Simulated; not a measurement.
# PBE against PBEsol: SrTe, tensor shear ε_yz = +0.46 %

Base system: SrTe in the rock salt structure (space group Fm-3m, No. 225; a = 6.7190 Å). Axes: x, y, z lie along the cube axes.

(Cell as relaxed with PBE.)

Levels (PAW): PBE (420 eV, no spin-orbit coupling); PBEsol (420 eV, no spin-orbit coupling).

Each level relaxes its own structure.

```
base                      PBE    PBEsol
-------------------  --------  --------
volume per atom      37.92 Å³  36.05 Å³
lattice parameter a   6.719 Å   6.607 Å
band gap              1.78 eV   1.57 eV
```

One thing is altered: tensor shear ε_yz = +0.46 % (engineering shear γ = 0.0092); the atoms relax in the strained cell.

```tsv
quantity	PBE	PBEsol
stress (xx, yy, zz, yz, xz, xy; compression positive)	(-0.01, -0.01, -0.01, -0.14, 0.00, 0.00) GPa	?
smallest direct gap	2.47 eV	?
```

Q: Predict the PBEsol column.

A: 
- stress (xx, yy, zz, yz, xz, xy; compression positive), PBEsol: (0.00, 0.00, 0.00, -0.14, 0.00, 0.00) GPa
- smallest direct gap, PBEsol: 2.30 eV

PBE's smallest direct gap lies 0.17 eV above PBEsol's. Neither level is exact; PBEsol is the comparison here, not a measurement.

With Te present, leaving out spin-orbit coupling can change the band edges. No phonon test of stability was made.
